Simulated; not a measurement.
Given:

```xyz
10
Lattice="2.5910 1.4959 4.5602 -2.5910 1.4959 4.5602 0.0000 -2.9918 4.5602" Properties=species:S:1:pos:R:3 pbc="T T T"
Li     0.0000     0.0000    10.2604
Li     0.0000     0.0000     3.4201
Nb     0.0000     0.0000     0.0000
Nb     0.0000     0.0000     6.8403
O     -0.6306     1.4959     7.9803
O      0.6306    -1.4959     5.7002
O     -0.9802    -1.2941     7.9803
O      0.9802     1.2941     5.7002
O      1.6108    -0.2018     7.9803
O     -1.6108     0.2018     5.7002
```

No spin polarisation.

Computed with Kohn–Sham DFT with the r2SCAN functional, run with PAW and 500 eV plane waves, scalar-relativistic without spin-orbit coupling. k-mesh 8×8×8 (Γ-centred); smearing 0.05 eV (Fermi–Dirac).

### Question
Estimate the smallest direct gap.

### Answer
3.09 eV.

### Question
What is the computed gap character?

### Answer
Indirect, Γ–S₀ (43 % along) → F.

### Question
What is the computed band gap?

### Answer
2.98 eV.

Load acts through the strain it causes; cell and atoms are relaxed under it. This is the paraelectric high-temperature phase, held here by symmetry; at low temperature LiNbO$_{3}$ distorts to the ferroelectric R3c phase, whose gap differs. The cell was made from LiNbO$_{3}$ (space group R-3c, No. 167) by this change: pressure 0.3 GPa.
